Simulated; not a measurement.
## Nb2O5 (C2/c, No. 15, 14 atoms in the cell; start mp-604)

Computed with r²SCAN+rVV10 (PAW).

Run with plane-wave cutoff 500 eV, 10×10×8 k mesh (along the axes of the cell as run), Fermi–Dirac smearing 0.05 eV, no spin polarisation, scalar-relativistic PAW data made under PBE.

Cell (relaxed at this level):

```xyz
14
Lattice="6.3830 -2.4357 -0.0327 6.3830 2.4357 -0.0327 -1.4199 0.0000 5.3640" Properties=species:S:1:pos:R:3 pbc="T T T"
Nb     3.5335    -1.2595     4.0073
Nb     7.8126     1.2595     1.2913
Nb     7.1027    -1.2595     3.9734
Nb     4.2435     1.2595     1.3253
O      1.7354    -0.3506     3.3549
O      9.6108     0.3506     1.9437
O      8.9008    -0.3506     4.6257
O      2.4453     0.3506     0.6729
O      6.0280     1.9484     1.3083
O      5.3181    -1.9484     3.9903
O      7.1049    -0.2771     2.4643
O      4.2413     0.2771     2.8343
O      4.9512    -0.2771     0.1523
O      6.3949     0.2771     5.1464
```

```json
{
  "band_gap": "3.09 eV (on the SCF k mesh)"
}
```

Note: the relaxation could not lower the start's symmetry, so the cell can be a saddle point above a distorted one.

Spin–orbit coupling is not included.

Static lattice: no zero-point or thermal effects.

A start named mp-… is a Materials Project structure, which need not be a measured phase.
